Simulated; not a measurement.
Start from InSe in the beta-GaS type structure (space group P6_3/mmc, No. 194; a = 4.017 Å, c = 16.933 Å; layered, stacked along the Cartesian z axis).

The change: the layers are restacked (two layers a cell, second turned by 180° and shifted by a/√3 so that the Se atoms of facing layers sit directly atop one another, start P6_3/mmc; a/√3 is a third of the long diagonal of a hexagonal layer's cell, and shifts in brackets are in units of the in-plane vectors) and relaxed.

Levels (PAW): r2SCAN+rVV10 (500 eV, no spin-orbit coupling); HSE06 (420 eV, no spin-orbit coupling).

The geometry is relaxed with r2SCAN+rVV10 (a = 4.004 Å, c = 18.406 Å after restacking).

```
Property                Result
---------------------  -------
r2SCAN+rVV10 band gap  1.25 eV
```

Task: How does going to HSE06 change the band gap?

Result: The band gap increases by 0.384 eV to 1.64 eV.

Single points use the geometry relaxed with r2SCAN+rVV10. Stability against distortions was not tested.
